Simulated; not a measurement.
A structure of monoclinic HfO2 (0 0 1) on alpha cristobalite (0 0 1), 1 Mg on Hf sites and one O taken out at each interface (film strained to the substrate, started from cuts of the bulks and a machine-learned relaxation; slabs Si8O16 and Hf10Mg2O22, which can lie off the formulas) off equilibrium:

```
CELL_PARAMETERS angstrom
      5.08305     0.00000    -0.02229
      0.00000     5.08305    -0.00515
      1.12534    -0.03360    33.01959
ATOMIC_POSITIONS crystal
  Si 0.13792 0.23307 0.15942
  Si 0.79521 0.83639 0.05630
  Si 0.64423 0.32968 0.10732
  Si 0.22865 0.73387 0.21154
  O  0.19698 0.43047 0.19655
  O  0.33675 0.30114 0.12094
  O  0.69859 0.62564 0.08923
  O  0.83669 0.27319 0.14455
  O  0.95245 0.80506 0.01599
  O  0.17661 0.92923 0.17324
  O  0.52619 0.78017 0.22675
  O  0.70425 0.12327 0.07056
  Si 0.10503 0.24269 0.37240
  Si 0.71804 0.82641 0.26469
  Si 0.61791 0.32816 0.31846
  Si 0.23464 0.74648 0.42311
  O  0.17084 0.45077 0.40912
  O  0.31804 0.27612 0.33535
  O  0.64384 0.62683 0.30175
  O  0.81085 0.29567 0.35686
  O  0.02115 0.78623 0.24899
  O  0.11391 0.94271 0.39012
  O  0.39578 0.85101 0.45857
  O  0.68930 0.12507 0.28200
  Hf 0.41632 0.52397 0.56585
  Mg 0.45331 0.05395 0.50791
  Hf 0.88641 0.11335 0.57236
  Hf 0.97220 0.64093 0.64159
  O  0.11985 0.78504 0.58246
  O  0.73731 0.95484 0.63017
  O  0.62464 0.84760 0.54796
  O  0.68292 0.41326 0.60740
  O  0.19059 0.32569 0.61555
  O  0.17976 0.26472 0.53396
  O  0.68048 0.32816 0.52740
  Hf 0.38045 0.71769 0.72466
  Hf 0.47159 0.19969 0.65764
  Hf 0.87870 0.28602 0.73819
  Hf 0.94329 0.80331 0.80544
  O  0.10735 0.96093 0.75041
  O  0.71542 0.13002 0.79432
  O  0.61198 0.04467 0.71291
  O  0.23985 0.87111 0.66832
  O  0.66211 0.59286 0.76623
  O  0.17075 0.49720 0.77637
  O  0.17430 0.41090 0.69634
  O  0.68728 0.50687 0.68587
  Hf 0.34705 0.87465 0.88984
  Hf 0.43752 0.35893 0.82089
  Hf 0.86966 0.45382 0.89657
  Mg 0.91696 0.88684 0.95824
  O  0.06173 0.13069 0.91880
  O  0.57305 0.20816 0.87893
  O  0.19256 0.04909 0.83437
  O  0.63919 0.72370 0.92820
  O  0.14631 0.63832 0.93161
  O  0.13626 0.58344 0.85411
  O  0.64474 0.67210 0.84712
```

The numbers are results of PBE (plane waves to 420 eV, PAW), not measurements. Spin–orbit coupling is left out; the runs are not spin-polarised. Its k-point mesh 5×5×1, Fermi–Dirac width 0.05 eV.

Problem. What forces act on the atoms (eV/Å, in the order given), and what is the pressure?

Solution. 
```json
[
 {"atom": "Si1", "Fx": "-0.019", "Fy": "0.128", "Fz": "-0.563"},
 {"atom": "Si2", "Fx": "0.409", "Fy": "0.149", "Fz": "-0.770"},
 {"atom": "Si3", "Fx": "0.038", "Fy": "-0.033", "Fz": "-0.428"},
 {"atom": "Si4", "Fx": "-0.090", "Fy": "0.064", "Fz": "-0.213"},
 {"atom": "O5", "Fx": "0.035", "Fy": "0.121", "Fz": "0.277"},
 {"atom": "O6", "Fx": "-0.102", "Fy": "-0.005", "Fz": "0.301"},
 {"atom": "O7", "Fx": "-0.199", "Fy": "-0.454", "Fz": "0.510"},
 {"atom": "O8", "Fx": "0.129", "Fy": "0.002", "Fz": "0.342"},
 {"atom": "O9", "Fx": "-0.254", "Fy": "-0.124", "Fz": "0.546"},
 {"atom": "O10", "Fx": "-0.001", "Fy": "-0.105", "Fz": "0.267"},
 {"atom": "O11", "Fx": "0.003", "Fy": "0.012", "Fz": "0.026"},
 {"atom": "O12", "Fx": "-0.145", "Fy": "0.465", "Fz": "0.123"},
 {"atom": "Si13", "Fx": "0.078", "Fy": "0.245", "Fz": "0.496"},
 {"atom": "Si14", "Fx": "-0.084", "Fy": "0.007", "Fz": "0.177"},
 {"atom": "Si15", "Fx": "0.019", "Fy": "-0.072", "Fz": "0.531"},
 {"atom": "Si16", "Fx": "0.088", "Fy": "0.249", "Fz": "0.505"},
 {"atom": "O17", "Fx": "0.123", "Fy": "-0.302", "Fz": "0.010"},
 {"atom": "O18", "Fx": "0.097", "Fy": "0.042", "Fz": "-0.295"},
 {"atom": "O19", "Fx": "0.009", "Fy": "0.113", "Fz": "-0.169"},
 {"atom": "O20", "Fx": "-0.129", "Fy": "-0.023", "Fz": "-0.255"},
 {"atom": "O21", "Fx": "-0.006", "Fy": "0.026", "Fz": "0.061"},
 {"atom": "O22", "Fx": "-0.147", "Fy": "0.199", "Fz": "-0.376"},
 {"atom": "O23", "Fx": "-0.248", "Fy": "-0.420", "Fz": "-0.674"},
 {"atom": "O24", "Fx": "0.013", "Fy": "-0.078", "Fz": "-0.213"},
 {"atom": "Hf25", "Fx": "-0.287", "Fy": "0.344", "Fz": "0.240"},
 {"atom": "Mg26", "Fx": "0.086", "Fy": "0.354", "Fz": "0.484"},
 {"atom": "Hf27", "Fx": "0.335", "Fy": "-0.314", "Fz": "0.269"},
 {"atom": "Hf28", "Fx": "0.062", "Fy": "0.048", "Fz": "0.730"},
 {"atom": "O29", "Fx": "-0.009", "Fy": "-0.033", "Fz": "-0.098"},
 {"atom": "O30", "Fx": "0.186", "Fy": "-0.261", "Fz": "-0.269"},
 {"atom": "O31", "Fx": "-0.074", "Fy": "-0.208", "Fz": "-0.228"},
 {"atom": "O32", "Fx": "-0.077", "Fy": "0.153", "Fz": "-0.359"},
 {"atom": "O33", "Fx": "-0.067", "Fy": "-0.072", "Fz": "-0.355"},
 {"atom": "O34", "Fx": "-0.001", "Fy": "0.027", "Fz": "-0.179"},
 {"atom": "O35", "Fx": "0.045", "Fy": "-0.016", "Fz": "-0.173"},
 {"atom": "Hf36", "Fx": "0.083", "Fy": "-0.024", "Fz": "0.147"},
 {"atom": "Hf37", "Fx": "-0.070", "Fy": "-0.080", "Fz": "0.354"},
 {"atom": "Hf38", "Fx": "0.029", "Fy": "0.003", "Fz": "-0.236"},
 {"atom": "Hf39", "Fx": "-0.029", "Fy": "0.003", "Fz": "-0.420"},
 {"atom": "O40", "Fx": "-0.039", "Fy": "0.129", "Fz": "0.089"},
 {"atom": "O41", "Fx": "0.011", "Fy": "-0.175", "Fz": "0.167"},
 {"atom": "O42", "Fx": "-0.033", "Fy": "-0.144", "Fz": "-0.072"},
 {"atom": "O43", "Fx": "0.008", "Fy": "0.166", "Fz": "-0.189"},
 {"atom": "O44", "Fx": "-0.048", "Fy": "0.094", "Fz": "0.227"},
 {"atom": "O45", "Fx": "0.055", "Fy": "-0.170", "Fz": "0.113"},
 {"atom": "O46", "Fx": "-0.056", "Fy": "-0.140", "Fz": "-0.217"},
 {"atom": "O47", "Fx": "0.066", "Fy": "0.142", "Fz": "-0.064"},
 {"atom": "Hf48", "Fx": "0.174", "Fy": "0.211", "Fz": "-0.334"},
 {"atom": "Hf49", "Fx": "0.030", "Fy": "-0.100", "Fz": "-0.727"},
 {"atom": "Hf50", "Fx": "-0.090", "Fy": "-0.353", "Fz": "-0.227"},
 {"atom": "Mg51", "Fx": "0.100", "Fy": "-0.088", "Fz": "-0.588"},
 {"atom": "O52", "Fx": "0.053", "Fy": "0.103", "Fz": "0.145"},
 {"atom": "O53", "Fx": "-0.065", "Fy": "-0.004", "Fz": "0.182"},
 {"atom": "O54", "Fx": "0.216", "Fy": "0.231", "Fz": "0.203"},
 {"atom": "O55", "Fx": "-0.026", "Fy": "-0.025", "Fz": "0.145"},
 {"atom": "O56", "Fx": "-0.135", "Fy": "0.049", "Fz": "0.388"},
 {"atom": "O57", "Fx": "-0.039", "Fy": "-0.079", "Fz": "0.323"},
 {"atom": "O58", "Fx": "-0.013", "Fy": "0.027", "Fz": "0.313"}
]
```

Pressure: 3.18 GPa.
